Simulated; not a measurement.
Unnamed-code run on MnGa₄ (Im-3m, 5 atoms in the cell): self-consistent single point

Computed with PBEsol, PAW files made with PBE (plane waves; the unnamed code).

The input file:

Unnamed-code input:
```yaml
crystal:
  lattice:
    - [-2.77186500, 2.77186500, 2.77186500]
    - [2.77186500, -2.77186500, 2.77186500]
    - [2.77186500, 2.77186500, -2.77186500]
  atoms:
    - { symbol: Mn, position: [0.00000000, 0.00000000, 0.00000000], spin: 4.0 }
    - { symbol: Ga, position: [0.00000000, 0.00000000, 0.50000000] }
    - { symbol: Ga, position: [0.00000000, 0.50000000, 0.00000000] }
    - { symbol: Ga, position: [0.50000000, 0.50000000, 0.50000000] }
    - { symbol: Ga, position: [0.50000000, 0.00000000, 0.00000000] }
kpoints:
  mp_grid:
    grid: [6, 6, 6]
hamiltonian:
  xc: pbesol
  pseudopotentials:
    paw: { folder: ./paw }
    kind: paw
magnetization:
  spin_polarized: true
scf:
  occupations:
    method: fermi_dirac
    width: 0.1
output:
  forces: true
  eigenvalues: true
  stress: true
```

Output, abridged:

```
WARN basis.ecutwfc = 420 eV, the default
WARN dft: RAYON_NUM_THREADS=1 ignored (pool sized by the plan → 1); use --threads N
Pseudopotentials: kind: paw
Pseudopotential: Mn, paw, valence charge 15
Pseudopotential: Ga, paw, valence charge 13
Crystal: 5 atoms, lattice volume = 85.188 Å³
Basis set: ecut = 420 eV, 1601 PW (Γ), exchange–correlation on 72×72×72 points (8 copies of the dense FFT grid, shifted against one another)
Bands: 43, of which v1, the nominal top of the filled ones, is band 34 counted from 1 (33 counted from 0)
Symmetry: 48 space group operations
Space group: Im-3m (ITA 229), of the structure as read, at distance tolerance 4.4e-5 Å
Magnetic group: BNS 229.140 (UNI 1642), of the structure as read, at distance tolerance 4.4e-5 Å
k-points: 16 of 216
PAW frozen core: Mn, regenerated for the run's functional, and the local potential with it
PAW frozen core: Ga, regenerated for the run's functional, and the local potential with it
Initial density: superposition of atomic densities (chi_scale 0.1, normalization cell)
Starting moments: Σ|m| = 4 μB on 1 of 5 sites
Initial wavefunctions: pseudopotential atomic-orbital guess
Eigensolver: davidson
Functional: x = pbesol(κ = 0.804, μ = 0.12345679012345678), c = pbesol(β = 0.046)
SCF iter   1: F=—  HF=-18843.517270 eV  |F-HF|=—  |Δ(HF+E_count)|=         —  Δρ=1.21e-1 (↑1.21e-1 ↓1.11e-1)  dr2=2.94e0  dr2_m=1.01e1  M=0.714 μB ∫|m|=1.204 μB  β_m=0.30  ethr=3.10e-3  ⟨swp⟩=6.4  Hψ=4825  notcnv=0  defer=1
Mixer restart at iter 1: flushing history
all-band conjugate gradients solve this SCF's bands
preconditioner: auto → Kerker (q_TF=auto, 2.621 Å⁻¹)
spin=Collinear: Kerker preconditioning applied to the charge; magnetization (m = ρ↑ − ρ↓) channel mixes plain (no charge-response kernel on spin).
SCF iter   2: F=—  HF=-18842.605447 eV  |F-HF|=—  |Δ(HF+E_count)|=   9.12e-1  Δρ=8.93e-2 (↑7.34e-2 ↓8.93e-2)  dr2=3.00e0  dr2_m=4.90e0  M=0.731 μB ∫|m|=1.194 μB  β_m=0.64  ethr=3.10e-3  ⟨swp⟩=2.0  Hψ=1848  notcnv=0  defer=36
SCF iter   3: F=—  HF=-18843.158358 eV  |F-HF|=—  |Δ(HF+E_count)|=   5.53e-1  Δρ=3.79e-2 (↑3.79e-2 ↓1.48e-2)  dr2=8.55e-1  dr2_m=3.82e-1  M=0.485 μB ∫|m|=0.767 μB  β_m=0.61  ethr=3.10e-3  ⟨swp⟩=3.3  Hψ=2932  notcnv=0  defer=37
SCF iter   4: F=—  HF=-18842.539396 eV  |F-HF|=—  |Δ(HF+E_count)|=   6.19e-1  Δρ=6.58e-3 (↑4.93e-3 ↓6.58e-3)  dr2=3.12e-1  dr2_m=3.83e-3  M=0.465 μB ∫|m|=0.682 μB  β_m=0.67  ethr=1.28e-3  ⟨swp⟩=2.9  Hψ=3067  notcnv=0  defer=43
SCF iter   5: F=—  HF=-18842.443290 eV  |F-HF|=—  |Δ(HF+E_count)|=   9.61e-2  Δρ=9.65e-3 (↑9.65e-3 ↓8.97e-3)  dr2=2.61e-1  dr2_m=4.59e-4  M=0.381 μB ∫|m|=0.541 μB  β_m=0.76  ethr=4.65e-4  ⟨swp⟩=2.2  Hψ=1924  notcnv=0  defer=43
SCF iter   6: F=—  HF=-18842.548217 eV  |F-HF|=—  |Δ(HF+E_count)|=   1.05e-1  Δρ=1.06e-2 (↑1.06e-2 ↓8.07e-3)  dr2=2.98e-1  dr2_m=1.37e-3  M=0.375 μB ∫|m|=0.534 μB  β_m=0.88  ethr=3.89e-4  ⟨swp⟩=2.1  Hψ=1827  notcnv=0  defer=41
SCF iter   7: F=—  HF=-18842.573587 eV  |F-HF|=—  |Δ(HF+E_count)|=   2.54e-2  Δρ=2.12e-3 (↑2.12e-3 ↓5.41e-4)  dr2=5.71e-3  dr2_m=6.22e-4  M=0.413 μB ∫|m|=0.589 μB  β_m=0.87  ethr=3.89e-4  ⟨swp⟩=2.1  Hψ=1821  notcnv=0  defer=41
SCF iter   8: F=—  HF=-18842.573781 eV  |F-HF|=—  |Δ(HF+E_count)|=   1.95e-4  Δρ=5.27e-4 (↑5.27e-4 ↓2.40e-4)  dr2=4.07e-4  dr2_m=6.12e-5  M=0.413 μB ∫|m|=0.585 μB  β_m=0.93  ethr=8.52e-6  ⟨swp⟩=2.0  Hψ=2703  notcnv=0  defer=41
SCF iter   9: F=—  HF=-18842.573787 eV  |F-HF|=—  |Δ(HF+E_count)|=   6.10e-6  Δρ=8.01e-5 (↑5.56e-5 ↓8.01e-5)  dr2=2.26e-5  dr2_m=2.62e-7  M=0.411 μB ∫|m|=0.581 μB  β_m=0.97  ethr=6.07e-7  ⟨swp⟩=2.0  Hψ=1618  notcnv=0  defer=41
SCF iter  10: F=—  HF=-18842.573793 eV  |F-HF|=—  |Δ(HF+E_count)|=   5.87e-6  Δρ=6.56e-5 (↑4.95e-5 ↓6.56e-5)  dr2=1.38e-5  dr2_m=5.96e-8  M=0.411 μB ∫|m|=0.580 μB  β_m=0.98  ethr=3.37e-8  ⟨swp⟩=1.8  Hψ=1685  notcnv=0  defer=41
SCF iter  11: F=—  HF=-18842.573793 eV  |F-HF|=—  |Δ(HF+E_count)|=   3.58e-7  Δρ=1.34e-5 (↑1.34e-5 ↓6.22e-6)  dr2=4.45e-7  dr2_m=1.24e-8  M=0.410 μB ∫|m|=0.579 μB  β_m=0.99  ethr=2.06e-8  ⟨swp⟩=2.0  Hψ=1589  notcnv=0  defer=41
SCF iter  12: F=—  HF=-18842.573794 eV  |F-HF|=—  |Δ(HF+E_count)|=   6.49e-8  Δρ=9.46e-6 (↑9.46e-6 ↓2.21e-6)  dr2=1.24e-7  dr2_m=1.12e-8  M=0.410 μB ∫|m|=0.579 μB  β_m=1.00  ethr=6.64e-10  ⟨swp⟩=1.7  Hψ=1456  notcnv=0  defer=41
SCF iter  13: F=—  HF=-18842.573794 eV  |F-HF|=—  |Δ(HF+E_count)|=   5.96e-9  Δρ=2.47e-6 (↑2.47e-6 ↓9.60e-7)  dr2=7.65e-9  dr2_m=5.80e-10  M=0.410 μB ∫|m|=0.579 μB  β_m=1.00  ethr=1.84e-10  ⟨swp⟩=2.0  Hψ=1518  notcnv=0  defer=41
SCF iter  14: F=-18842.573793 eV  HF=-18842.573794 eV  |F-HF|=1.58e-8  |Δ(HF+E_count)|=  9.09e-11  Δρ=2.07e-6 (↑1.91e-6 ↓2.07e-6)  dr2=1.69e-8  dr2_m=6.26e-12  M=0.410 μB ∫|m|=0.579 μB  ethr=1.14e-11  ⟨swp⟩=5.8  Hψ=4959  notcnv=0
SCF 1 converged in 14 iterations: F = -18842.573793 eV  dr2 = 1.69e-8
SCF converged after 14 iterations
Magnetization: 0.4099 μB (33.7050 up, 33.2950 down)
Absolute magnetization: 0.5754 μB (∫|ρ↑−ρ↓|, with the PAW one-centre terms)
Spin contamination: 0.0244 ħ² per cell (⟨S²⟩ above its minimum at these occupations)
Per-site moments (μB) at R_I (Å): [(0.4575706510762351, 0.9902085211676431), (-0.009114311513987143, 0.9902085211676431), (-0.009114311513987113, 0.9902085211676431), (-0.009114311513987214, 0.9902085211676431), (-0.009114311513987195, 0.9902085211676431)]
Free energy (F): -18842.573793 eV
Harris-Foulkes:  -18842.573794 eV  (|F-HF|=1.58e-8)
Internal energy: -18842.499185 eV  (E = F + TS)
E sigma→0 (E₀):  -18842.536489 eV
Entropy (-TS):   -0.074609 eV (-14.922 meV/atom)
Fermi energy:    11.064763 eV
--- Per-component energies (eV) ---
  E_band       = -380.368028
  E_kinetic    = 771.632327
  E_local      = -7859.310229  (includes V_loc(G=0)·N_el)
  E_nonlocal   = 81.728541
  E_hartree    = 4474.730650
  E_xc         = -364.156262
  E_vxc        = -368.870450  (∫ρ·V_xc dr)
  E_paw        = -9092.964486  (= ΣΔE_a)
  E_vpaw       = -1955.000697  (= ΣTr[D̂ρ^β])
  E_aug_tail   = -0.000848  (compensation charges beyond the density's cutoff)
  E_ewald      = -6857.780444
  E_core_change = 3.621567  (= ΣΔE_core)
  E_smearing   = -0.074609  (= −TS)
  E_closure    = -0.000000  (closes the sum)
  Σ components = -18842.573793   (vs F -18842.573793, Δ=0.00e0)
--- Forces (eV/Å), atoms counted from 1 ---
  atom   1  Mn    -0.00000000    -0.00000000    -0.00000000
   [... zero for the other atoms too ...]
  max |Σ_I F_I| component: 6.41e-30 eV/Å
--- Stress (GPa, compression-positive) ---
       -1.835115      -0.000000       0.000000
       -0.000000      -1.835115      -0.000000
       -0.000000      -0.000000      -1.835115
  P = ⅓ Tr σ = -1.8351 GPa (-18.351 kbar)
  The stress holds the Pulay correction. Without it, at fixed plane waves, as pw.x and ABINIT print it: P = -1.9238 GPa
--- Band table (eV; the first three rows and the last of 32) ---
  k-point 0 ↑: bands = ["-68.0806", "-37.0012", "-37.0012", "-37.0012", "-4.2367", "-4.2367", "-4.1488", "-4.1356", "-4.1356", "-4.0660", "-4.0660", "-4.0660", "-3.9124", "-3.9124", "-3.9124", "-3.8995", "-3.8995", "-3.8995", "-3.7741", "-3.7741", [...]
  k-point 1 ↑: bands = ["-68.0805", "-37.0018", "-37.0015", "-37.0013", "-4.2217", "-4.2038", "-4.1258", "-4.1156", "-4.1085", "-4.0737", "-4.0421", "-4.0416", "-3.9227", "-3.9150", "-3.9134", "-3.9075", "-3.8968", "-3.8960", "-3.7916", "-3.7814", [...]
  k-point 2 ↑: bands = ["-68.0805", "-37.0028", "-37.0020", "-37.0013", "-4.1836", "-4.1173", "-4.0999", "-4.0743", "-4.0553", "-4.0308", "-3.9836", "-3.9818", "-3.9591", "-3.9519", "-3.9227", "-3.9095", "-3.8795", "-3.8713", "-3.8448", "-3.8014", [...]
  k-point 15 ↓: bands = ["-67.5695", "-36.5051", "-36.5051", "-36.5051", "-4.1937", "-4.1937", "-4.1937", "-4.0879", "-4.0879", "-4.0879", "-3.9503", "-3.9503", "-3.9503", "-3.9105", "-3.9105", "-3.9105", "-3.8758", "-3.8758", "-3.8758", "-3.7889", [...]
```

The run converged in 14 iterations.

The starting cell comes from a database of computed structures (which also holds hypothetical and non-ambient phases and stackings), without a prior relaxation at this level. The moments shrank to a small part of their start, a low-spin state that need not be the lowest. The unnamed code's pressure includes its estimate of the finite-basis (Pulay) stress.
